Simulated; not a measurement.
AlP (F-43m), r2SCAN with spin-orbit coupling, rigid bands run with an electronic-structure code. Band gap 1.91 eV, N_c = 1.71e19 cm⁻³ and N_v = 5.81e19 cm⁻³ at 300 K, conductivity masses of 0.338 mₑ (electrons) and 0.691 mₑ (holes). Take k_BT = 0.02585 eV.

A film of it is 8 nm thick. Estimate the confinement energies in an infinite well.

ħ²π²/(2m t²) = 0.376 eV·nm²/(m/mₑ × t²) gives 17.4 meV for electrons and 8.50 meV for holes, so the gap would widen to about 1.94 eV. Finite barriers and nonparabolic bands lower this, and with several valleys or bands the heaviest mass along the normal sets the lowest level, not this average.

What thermal injection velocity √(2k_BT/πm) limits a ballistic channel?

9.25e6 cm/s for electrons and 6.47e6 cm/s for holes, a ratio of √(m_h/m_e) = 1.43, for dilute carriers.

What built-in voltage has an abrupt junction with N_A = 1e17 and N_D = 1e17 cm⁻³, all dopants ionised?

V_bi = E_g/e − (k_BT/e) ln(N_c N_v/(N_A N_D)) = 1.91 − 0.02585 × 11.51 = 1.61 V, for the computed gap.

Rigid bands with the computed gap; masses take one relaxation time for all states.
